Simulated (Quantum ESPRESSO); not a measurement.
Output of a Quantum ESPRESSO run (abridged):

```
     Message from routine setup:
     using ibrav=0 with symmetry is DISCOURAGED, use correct ibrav instead
     G-vector sticks info
     --------------------
     sticks:   dense  smooth     PW     G-vecs:    dense   smooth      PW
     Sum        2209    1099    313                52969    18703    3013

     bravais-lattice index     =            0
     lattice parameter (alat)  =       8.9278  a.u.
     unit-cell volume          =     391.7805 (a.u.)^3
     number of atoms/cell      =            3
     number of atomic types    =            2
     number of electrons       =        36.00
     number of Kohn-Sham states=           22
     kinetic-energy cutoff     =      50.0000  Ry
     charge density cutoff     =     400.0000  Ry
     scf convergence threshold =      1.0E-09
     mixing beta               =       0.7000
     number of iterations used =            8  plain     mixing
     Exchange-correlation=  SLA  PZ   NOGX NOGC
                           (   1   1   0   0   0   0   0)

     crystal axes: (cart. coord. in units of alat)
               a(1) = (   1.000000   0.000000   0.000000 )
               a(2) = (  -0.500000   0.866025   0.000000 )
               a(3) = (   0.000000   0.000000   0.635730 )

     reciprocal axes: (cart. coord. in units 2 pi/alat)
               b(1) = (  1.000000  0.577350 -0.000000 )
               b(2) = (  0.000000  1.154701  0.000000 )
               b(3) = (  0.000000 -0.000000  1.572994 )

     ./zr_lda_v1.uspp.F.UPF
     Pseudo is Ultrasoft + core correction, Zval = 12.0
     Using radial grid of  887 points,  6 beta functions with:
     Q(r) pseudized with  6 coefficients,  rinner =    1.200   1.200   1.200
                                                       1.200   1.200

     ./ti_lda_v1.4.uspp.F.UPF
     Pseudo is Ultrasoft + core correction, Zval = 12.0
     Using radial grid of  851 points,  6 beta functions with:
     Q(r) pseudized with  6 coefficients,  rinner =    1.000   1.000   1.000
                                                       1.000   1.000

     atomic species   valence    mass     pseudopotential
     Zr               12.00    91.22400     Zr( 1.00)
     Ti               12.00    47.86700     Ti( 1.00)

     24 Sym. Ops., with inversion, found

   Cartesian axes

     site n.     atom                  positions (alat units)
         1        Zr     tau(   1) = (   0.0000000   0.0000000   0.0000000  )
         2        Ti     tau(   2) = (   0.5000000   0.2886751   0.3178651  )
         3        Ti     tau(   3) = (  -0.0000000   0.5773503   0.3178651  )

   Crystallographic axes

     site n.     atom                  positions (cryst. coord.)
         1        Zr     tau(   1) = (  0.0000000  0.0000000  0.0000000  )
         2        Ti     tau(   2) = (  0.6666667  0.3333333  0.5000000  )
         3        Ti     tau(   3) = (  0.3333333  0.6666667  0.5000000  )

     number of k points=    60  Fermi-Dirac smearing, width (Ry)=  0.0073
                       cart. coord. in units 2pi/alat
        k(    1) = (   0.0000000   0.0000000   0.0000000), wk =   0.0028409
        k(    2) = (   0.0000000   0.0000000   0.1429995), wk =   0.0056818
        k(    3) = (   0.0000000   0.0000000   0.2859990), wk =   0.0056818
   [... 57 lines left out ...]

     Dense  grid:    52969 G-vectors     FFT dimensions: (  60,  60,  40)

     Smooth grid:    18703 G-vectors     FFT dimensions: (  45,  45,  25)

     Initial potential from superposition of free atoms

     starting charge      33.9981, renormalised to      36.0000

     negative rho (up, down):  6.408E-02 0.000E+00

     Self-consistent Calculation

     iteration #  1     ecut=    50.00 Ry     beta= 0.70
     Davidson diagonalization with overlap

---- Real-time Memory Report at c_bands before calling an iterative solver
           212 MiB given to the printing process from OS
            84 MiB allocation reported by mallinfo(arena+hblkhd)
------------------
     ethr =  1.00E-02,  avg # of iterations =  2.6

     negative rho (up, down):  6.022E-02 0.000E+00

     total energy              =    -337.35925177 Ry
     estimated scf accuracy    <       0.94718941 Ry

     iteration #  2     ecut=    50.00 Ry     beta= 0.70
     Davidson diagonalization with overlap

---- Real-time Memory Report at c_bands before calling an iterative solver
           269 MiB given to the printing process from OS
            99 MiB allocation reported by mallinfo(arena+hblkhd)
------------------
     ethr =  2.63E-03,  avg # of iterations =  5.8

     negative rho (up, down):  5.936E-02 0.000E+00

     total energy              =    -336.40806159 Ry
     estimated scf accuracy    <       8.44507737 Ry

     iteration #  3     ecut=    50.00 Ry     beta= 0.70
     Davidson diagonalization with overlap

---- Real-time Memory Report at c_bands before calling an iterative solver
           271 MiB given to the printing process from OS
            99 MiB allocation reported by mallinfo(arena+hblkhd)
------------------
     ethr =  2.63E-03,  avg # of iterations =  5.8

     negative rho (up, down):  5.963E-02 0.000E+00

     total energy              =    -337.70476214 Ry
     estimated scf accuracy    <       0.91836882 Ry

   [... 14 blocks of this kind left out ...]

     iteration # 18     ecut=    50.00 Ry     beta= 0.70
     Davidson diagonalization with overlap

---- Real-time Memory Report at c_bands before calling an iterative solver
           275 MiB given to the printing process from OS
           103 MiB allocation reported by mallinfo(arena+hblkhd)
------------------
     ethr =  7.03E-10,  avg # of iterations =  1.6

     negative rho (up, down):  6.132E-02 0.000E+00

     total energy              =    -337.76668904 Ry
     estimated scf accuracy    <       0.00000002 Ry

     iteration # 19     ecut=    50.00 Ry     beta= 0.70
     Davidson diagonalization with overlap

---- Real-time Memory Report at c_bands before calling an iterative solver
           275 MiB given to the printing process from OS
           103 MiB allocation reported by mallinfo(arena+hblkhd)
------------------
     ethr =  4.55E-11,  avg # of iterations =  4.8

     negative rho (up, down):  6.132E-02 0.000E+00

     End of self-consistent calculation

          k = 0.0000 0.0000 0.0000 (  2335 PWs)   bands (ev):

   -42.8243 -42.6913 -35.1150 -19.5433 -19.5433 -19.2648 -19.1667 -19.1265
   -19.1265 -13.2415 -13.2415 -12.6917   7.4643  11.1198  12.3886  12.3886
    13.0394  13.0394  13.2776  14.1842  14.6756  14.6757

     occupation numbers
     1.0000   1.0000   1.0000   1.0000   1.0000   1.0000   1.0000   1.0000
     1.0000   1.0000   1.0000   1.0000   1.0000   1.0000   0.9999   0.9999
     0.9406   0.9406   0.5940   0.0002   0.0000   0.0000

          k = 0.0000 0.0000 0.1430 (  2317 PWs)   bands (ev):

   -42.8219 -42.6891 -35.1073 -19.5405 -19.5405 -19.2874 -19.1868 -19.1240
   -19.1240 -13.2337 -13.2337 -12.7682   7.6443  11.3046  12.2753  12.2753
    12.8849  12.8849  13.4830  14.3703  14.4308  14.4308

     occupation numbers
     1.0000   1.0000   1.0000   1.0000   1.0000   1.0000   1.0000   1.0000
     1.0000   1.0000   1.0000   1.0000   1.0000   1.0000   1.0000   1.0000
     0.9867   0.9867   0.1579   0.0000   0.0000   0.0000

   [... 58 blocks of this kind left out ...]

     the Fermi energy is    13.3157 ev

!    total energy              =    -337.76668905 Ry
     estimated scf accuracy    <          2.5E-10 Ry
     smearing contrib. (-TS)   =      -0.00852316 Ry
     internal energy E=F+TS    =    -337.75816589 Ry

     The total energy is F=E-TS. E is the sum of the following terms:
     one-electron contribution =    -102.85003903 Ry
     hartree contribution      =      63.83956000 Ry
     xc contribution           =     -53.37745304 Ry
     ewald contribution        =    -245.37023382 Ry

     convergence has been achieved in  19 iterations

     negative rho (up, down):  6.132E-02 0.000E+00

     Forces acting on atoms (cartesian axes, Ry/au):

     atom    1 type  1   force =     0.00000000    0.00000000    0.00000000
   [... zero for the other atoms too ...]

     Total force =     0.000000     Total SCF correction =     0.000000

     negative rho (up, down):  6.132E-02 0.000E+00
          total   stress  (Ry/bohr**3)                   (kbar)     P=      -73.90
  -0.00052795   0.00000000   0.00000000          -77.66        0.00        0.00
   0.00000000  -0.00052795   0.00000000            0.00      -77.66        0.00
   0.00000000   0.00000000  -0.00045110            0.00        0.00      -66.36

   JOB DONE.
```

**Question.** Write an input that gives this output.

**Answer.** Other spellings and defaults could give the same log, and not every line can be read from it. The input that was run (DFT, LDA (PZ), plane waves, GBRV 1.5 ultrasoft (LDA) pseudopotentials):

```fortran
&CONTROL
 calculation = 'scf',
 prefix = 'scf',
 outdir = './tmp/',
 pseudo_dir = './',
 verbosity = 'high',
 tprnfor = .true.,
 tstress = .true.,
/
&SYSTEM
 ibrav = 0,
 nat = 3,
 ntyp = 2,
 ecutwfc = 50,
 ecutrho = 400,
 occupations = 'smearing',
 smearing = 'fermi-dirac',
 degauss = 0.0073499,
/
&ELECTRONS
 conv_thr = 1.0d-9,
/
ATOMIC_SPECIES
Zr    91.2240  zr_lda_v1.uspp.F.UPF
Ti    47.8670  ti_lda_v1.4.uspp.F.UPF
CELL_PARAMETERS {angstrom}
   4.7244099550     0.0000000000     0.0000000000
  -2.3622049775     4.0914590390     0.0000000000
   0.0000000000     0.0000000000     3.0034500000
ATOMIC_POSITIONS {crystal}
Zr    0.0000000000    0.0000000000    0.0000000000
Ti    0.6666666667    0.3333333333    0.5000000000
Ti    0.3333333333    0.6666666667    0.5000000000
K_POINTS {automatic}
8 8 11  0 0 0
```

The starting cell comes from a database of computed structures (which also holds hypothetical and non-ambient phases and stackings), without a prior relaxation at this level. Spin polarisation is off. With a pressure of about -7 GPa the cell is away from its equilibrium volume at this level.
